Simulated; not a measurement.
Surface energy of the (321) surface of fcc Rh in its 1x1 cell, outermost plane spacing 0.51 Å in the ideal cut, worked from total energies, which count from the potentials' own zero.

Level of theory: LDA, at the PBE geometry (plane waves to 420 eV, PAW).

Model: 21-atom slab, 10.2 Å thick at the start (thin: gaps and levels are the slab's own), 8x7x1 mesh, Fermi-Dirac 0.1 eV, dipole correction, single point; on the structure that PBE left under its start's symmetry; no spin, no spin-orbit, no U.

```json
[
 {"quantity": "slab, Rh21", "value": "-131840.0371 eV"},
 {"quantity": "bulk cell, Rh, on the slab's in-plane mesh", "value": "-6278.6038 eV"},
 {"quantity": "area of one face", "value": "27.443 Å²"}
]
```

### Question
What surface energy follows, as the mean over the slab's two faces?

### Answer
the slab holds N = 21 bulk cells, so E(slab) − N·E(bulk) = 10.642 eV. Divided by 2A = 54.89 Å² this is 193.9 meV/Å², and with 1 eV/Å² = 16.02 J/m², γ = 3.11 J/m².
